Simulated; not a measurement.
The parent structure is LiNbO₂ (space group P6_3/mmc, No. 194; a = 2.892 Å, c = 10.393 Å).

Levels (PAW): PBEsol (420 eV, spin-orbit coupling left out); r2SCAN (500 eV, spin-orbit coupling left out); HSE06 (420 eV, without spin-orbit coupling).

One geometry, relaxed with PBEsol, under each level:

```csv
level,band gap,lowest conduction level above the VBM at special points,pressure
PBEsol,1.66 eV,Γ 1.66 eV; A 1.71 eV; K 2.13 eV; H 2.14 eV,0.00 GPa
r2SCAN,1.87 eV,Γ 1.87 eV; A 1.91 eV; K 2.30 eV; H 2.31 eV,3.06 GPa
HSE06,2.43 eV,Γ 2.43 eV; A 2.48 eV; K 2.81 eV,–
```

Single points use the geometry relaxed with PBEsol. Their cutoffs differ, which shifts pressures a little. Whether these cells are dynamically stable was not tested.
